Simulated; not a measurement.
Start from BaTiO₃ (space group P4mm, No. 99; a = 3.972 Å, c = 4.113 Å).

Structures relaxed with r2SCAN, spin-orbit coupling left out.

Base:

Simulated powder pattern, Co Kα, λ = 1.79026 Å (kinematic, ideal powder, no thermal factors, no anomalous dispersion; the 10 strongest lines at most, above 2 %, up to 2θ = 90°):

```
2θ (°)  I/Imax (%)    hkl
------  ----------  -----
25.14           10  (001)
26.05           18  (100)
36.51          100  (101)
37.17           47  (110)
45.40           37  (111)
51.60           17  (002)
53.58           32  (200)
65.29           19  (112)
66.58           36  (211)
77.59           20  (202)
```

Modification: a fraction x = 0.5 of the Ba sites is given to Be, ordered in a cell of 10 atoms (starting symmetry P4mm) and fully relaxed.

Starting cell:

```xyz
10
Lattice="0.0000 0.0000 -4.0743 -3.9348 -3.9348 0.0000 -3.9348 3.9348 0.0000" Properties=species:S:1:pos:R:3 pbc="T T T"
Ti    -5.9022     1.9674    -2.2313
Ti    -1.9674     1.9674    -2.2313
Ba     0.0000     0.0000    -0.2679
Be    -3.9348     0.0000    -0.2679
O     -5.9022     1.9674    -0.4272
O     -1.9674     1.9674    -0.4272
O     -5.9022     0.0000    -2.3952
O     -1.9674     0.0000    -2.3952
O     -3.9348    -1.9674    -2.3952
O     -3.9348     1.9674    -2.3952
```

**Question.** Where do the lines fall after the change?

**Answer.** 
Simulated powder pattern, Co Kα, λ = 1.79026 Å (kinematic, ideal powder, no thermal factors, no anomalous dispersion; the 10 strongest lines at most, above 2 %, up to 2θ = 90°):

```csv
2θ (°),I/Imax (%),hkl
19.79,57,(100)
27.72,76,(101)
34.29,100,(111)
39.00,20,(002)
40.20,29,(200)
49.53,27,(211)
57.25,21,(202)
58.15,24,(220)
67.64,20,(113)
69.28,26,(311)
```

The indices refer to each structure's own conventional cell; one index is shown for lines that coincide.

Each cell is one ordered arrangement of few atoms, which overstates ordering effects compared with a random alloy. Stability against distortions was not tested. All final runs are without spin polarisation. Under x(Be) = 0.5, 10 atoms, P4mm the cell changed shape so far that it is another structure.
